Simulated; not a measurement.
# PbI2: stacking variants

Consider PbI₂ in the CdI2 type structure (space group P-3m1, No. 164).

```
CELL_PARAMETERS angstrom
      4.55992     0.00000     0.00000
     -2.27996     3.94900     0.00000
      0.00000     0.00000     7.05391
ATOMIC_POSITIONS crystal
  Pb 0.00000 0.00000 0.00000
  I  0.33333 0.66667 0.26672
  I  0.66667 0.33333 0.73328
```

Each stacking is fully relaxed; shifts are in units of the in-plane vectors a₂ and a₁ + a₂, where a₁ and a₂ are the first two cell vectors above.

Method: r2SCAN+rVV10, PAW, 500 eV (spin-orbit coupling left out).

Notes on the quantities. energy relative to the base: σ→0; gap character: in this cell's own zone, which can be folded.

```csv
change,layer repeat distance,energy relative to the base,band gap,gap character
base,–,0 meV/atom,2.58 eV,direct at A
"two layers a cell, second shifted by [1/3, 1/3], start P-3m1",15.01 Å for two layers (unequally spaced),+15 meV/atom,2.69 eV,"indirect, K–Γ (83 % along) → Γ"
"two layers a cell, second turned by 180° and shifted by [0, 0], start P6_3/mmc",7.92 Å,+30 meV/atom,2.68 eV,"indirect, K–Γ (75 % along) → Γ"
"one layer a cell, next layer shifted by [1/3, 1/3], start R-3m",7.09 Å,+1 meV/atom,2.60 eV,direct at T
"two layers a cell, second turned by 180° and shifted by [1/3, 1/3], start P6_3mc",7.06 Å,0 meV/atom,2.59 eV,direct at Γ
"one layer a cell, next layer shifted by [0, 0], start P-3m1",7.05 Å,0 meV/atom,2.58 eV,direct at A
"one layer a cell, next layer shifted by [2/3, 2/3], start R-3m",7.92 Å,+29 meV/atom,2.68 eV,"indirect, T–H₂ (27 % along) → T"
```

Spin-orbit coupling is missing from the scalar runs, and it is large for I and Pb. Relaxations keep the symmetry of their start, so a distortion to a lower symmetry or another phase is not found. Labels are those of the standard path for the cell's own space group.
